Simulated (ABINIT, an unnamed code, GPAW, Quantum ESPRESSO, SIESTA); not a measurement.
## Code comparison for Rh (Fm-3m, 1 atom in the cell)

Self-consistent single point, at a second geometry (lattice scaled by 0.98). First geometry:

```yaml
crystal:
  lattice:
    - [0.00000, 1.88396, 1.88396]
    - [1.88396, 0.00000, 1.88396]
    - [1.88396, 1.88396, 0.00000]
  atoms:
    - { symbol: Rh, position: [0.00000, 0.00000, 0.00000] }
```

Shared settings, as the unnamed code writes them: kpoints.mp_grid.grid = 15 15 15; scf.occupations.method = gaussian; scf.occupations.width = 0.1 eV. Potentials and cutoffs stand in the table.

```
code                                                                                                                                model  ΔF from the first geometry (meV/atom)  pressure (GPa)       cutoff
----------------  -----------------------------------------------------------------------------------------------------------------------  -------------------------------------  --------------  -----------
unnamed                                                                                                                    PBE, PAW files                                  123.8           37.24       420 eV
Quantum ESPRESSO                                                                        PBE, SSSP 1.1.2 efficiency (PBE) pseudopotentials                                  124.7           36.80        60 Ry
SIESTA            GGA PBE, numerical atomic orbitals DZP, PseudoDojo PBE standard norm-conserving potentials (rewritten from UPF to PSML)                                  126.0           37.97  grid 400 Ry
ABINIT                                                           PBE, norm-conserving pseudopotentials (PseudoDojo nc-sr-05 PBE standard)                                  126.2           37.85        44 Ha
GPAW                                                                                         PBE, GPAW PAW datasets PBE (gpaw-data 1.0.1)                                  135.2           39.98       600 eV
```

For Quantum ESPRESSO (by 0.7 GPa) the energy change implies a higher mean pressure, against the two pressures, than for the other programs: a sign of finite-basis (Pulay) stress.

On the unnamed code's run: spin polarisation is off.

The spread over the programs that give each value: ΔF from the first geometry within 11.4 meV/atom; pressure within 3.18 GPa.

SIESTA uses small atom-centred bases, whose incompleteness enters pressures, forces and empty levels differently from a plane-wave cutoff. The unnamed code's pressure is given at a fixed set of plane waves, as the other plane-wave codes print theirs; with its correction for the finite basis it is 37.42 GPa. In the pressure, GPAW (by 2.43) lies more than 1 GPa from the median of the plane-wave programs.

The starting cell comes from a database of computed structures (which also holds hypothetical and non-ambient phases and stackings), without a prior relaxation at this level. Its lattice was rescaled by a random factor within 2.5 % of one. For this run, on top of that: lattice scaled by 0.98.

Left out of this page: Elk and FLEUR (not drawn, or without a comparable value).

Keys are those of the unnamed code.
